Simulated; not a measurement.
Consider this model of molten In9Ga9Zn9O35H. The frame is taken from the liquid, at a set temperature of 2300 K (mean kinetic temperature of the stretch 2514 K), run with the CHGNet potential and a short-range wall. O atoms were pushed apart under 1.9 Å during the dynamics, to hinder bonds among them. The volume is set by the preparation, not predicted. It is a model cell: composition and starting density were chosen by hand, and all elements were melted together. Formal charges leave 3 electrons over. Levels lie close to the Fermi energy in this frame, and no moments were tried. The stretch lasted under a few ps.

```yaml
crystal:
  lattice:
    - [9.23238, 0.00000, 0.00000]
    - [0.00000, 9.23238, 0.00000]
    - [0.00000, 0.00000, 9.23238]
  atoms:
    - { symbol: In, position: [0.28815, 0.99778, 0.60038] }
    - { symbol: In, position: [0.58980, 0.18056, 0.63836] }
    - { symbol: In, position: [0.33310, 0.09549, 0.97146] }
    - { symbol: In, position: [0.06404, 0.82193, 0.06164] }
    - { symbol: In, position: [0.20227, 0.40399, 0.79004] }
    - { symbol: In, position: [0.36446, 0.47849, 0.07560] }
    - { symbol: In, position: [0.00938, 0.04080, 0.79613] }
    - { symbol: In, position: [0.80395, 0.96460, 0.05895] }
    - { symbol: In, position: [0.10758, 0.11325, 0.28824] }
    - { symbol: Ga, position: [0.46590, 0.80191, 0.43291] }
    - { symbol: Ga, position: [0.48453, 0.22448, 0.22476] }
    - { symbol: Ga, position: [0.70096, 0.99812, 0.34243] }
    - { symbol: Ga, position: [0.82844, 0.35495, 0.37242] }
    - { symbol: Ga, position: [0.56556, 0.47462, 0.68983] }
    - { symbol: Ga, position: [0.09852, 0.70209, 0.72773] }
    - { symbol: Ga, position: [0.70191, 0.59354, 0.23121] }
    - { symbol: Ga, position: [0.20669, 0.60715, 0.36912] }
    - { symbol: Ga, position: [0.79043, 0.68343, 0.91943] }
    - { symbol: Zn, position: [0.98652, 0.52852, 0.14579] }
    - { symbol: Zn, position: [0.70354, 0.31845, 0.94045] }
    - { symbol: Zn, position: [0.05917, 0.86526, 0.44417] }
    - { symbol: Zn, position: [0.29520, 0.33100, 0.49881] }
    - { symbol: Zn, position: [0.85594, 0.59511, 0.53473] }
    - { symbol: Zn, position: [0.73199, 0.80048, 0.66150] }
    - { symbol: Zn, position: [0.00440, 0.25495, 0.03530] }
    - { symbol: Zn, position: [0.39572, 0.77026, 0.80479] }
    - { symbol: Zn, position: [0.48780, 0.84374, 0.11510] }
    - { symbol: O, position: [0.30010, 0.88590, 0.39379] }
    - { symbol: O, position: [0.79408, 0.51369, 0.03114] }
    - { symbol: O, position: [0.29733, 0.59725, 0.52586] }
    - { symbol: O, position: [0.21202, 0.18123, 0.82172] }
    - { symbol: O, position: [0.50618, 0.28033, 0.04051] }
    - { symbol: O, position: [0.43653, 0.15358, 0.44134] }
    - { symbol: O, position: [0.68944, 0.89470, 0.48668] }
    - { symbol: O, position: [0.69938, 0.31671, 0.74320] }
    - { symbol: O, position: [0.51634, 0.79917, 0.63058] }
    - { symbol: O, position: [0.84625, 0.53286, 0.34878] }
    - { symbol: O, position: [0.09846, 0.01972, 0.06996] }
    - { symbol: O, position: [0.89619, 0.00105, 0.26440] }
    - { symbol: O, position: [0.47673, 0.07371, 0.76365] }
    - { symbol: O, position: [0.75168, 0.21416, 0.46877] }
    - { symbol: O, position: [0.73957, 0.61710, 0.71040] }
    - { symbol: O, position: [0.97449, 0.29455, 0.24611] }
    - { symbol: O, position: [0.30745, 0.44905, 0.32006] }
    - { symbol: O, position: [0.06981, 0.07386, 0.54295] }
    - { symbol: O, position: [0.40408, 0.38558, 0.70342] }
    - { symbol: O, position: [0.47398, 0.55291, 0.90029] }
    - { symbol: O, position: [0.61679, 0.41417, 0.25750] }
    - { symbol: O, position: [0.53597, 0.69376, 0.26831] }
    - { symbol: O, position: [0.71019, 0.86460, 0.86740] }
    - { symbol: O, position: [0.99399, 0.68885, 0.90013] }
    - { symbol: O, position: [0.05541, 0.53178, 0.63911] }
    - { symbol: O, position: [0.16024, 0.39698, 0.04039] }
    - { symbol: O, position: [0.27409, 0.20740, 0.16607] }
    - { symbol: O, position: [0.95878, 0.82805, 0.67720] }
    - { symbol: O, position: [0.20241, 0.88225, 0.75118] }
    - { symbol: O, position: [0.62467, 0.00027, 0.18512] }
    - { symbol: O, position: [0.83828, 0.76607, 0.12734] }
    - { symbol: O, position: [0.32470, 0.83811, 0.00624] }
    - { symbol: O, position: [0.58596, 0.51855, 0.49513] }
    - { symbol: O, position: [0.08917, 0.68345, 0.23688] }
    - { symbol: O, position: [0.82195, 0.14853, 0.95003] }
    - { symbol: H, position: [0.56973, 0.42933, 0.36877] }
```

All values below come from PBE, scalar-relativistic without spin-orbit coupling (plane waves to 420 eV, PAW). Sampling: the zone centre alone; Fermi-Dirac width 0.1 eV; no spin polarisation, though the count of electrons is odd. One k-point is coarse where levels lie close to the Fermi energy, as here: forces can move by some tenths of an eV/Å on a denser mesh.

Q: What static pressure (without the ions' kinetic part) does the frame have on this sampling and cutoff?

A: 12.41 GPa

Q: Which atoms bear the largest forces, and how large is the r.m.s. force component?

A: O57 (8.00 eV/Å along [-0.71, 0.13, -0.69]), Ga12 (7.96 eV/Å along [0.70, 0.42, 0.57]), Ga13 (5.87 eV/Å along [-0.22, -0.98, -0.03]), O40 (5.59 eV/Å along [-0.69, -0.56, 0.46]), O37 (5.40 eV/Å along [0.49, 0.85, -0.16]), Ga14 (5.21 eV/Å along [0.70, 0.71, -0.10]), Ga10 (5.18 eV/Å along [0.58, -0.64, 0.50]), In2 (5.07 eV/Å along [0.16, -0.17, -0.97]). The r.m.s. component is 1.88 eV/Å.
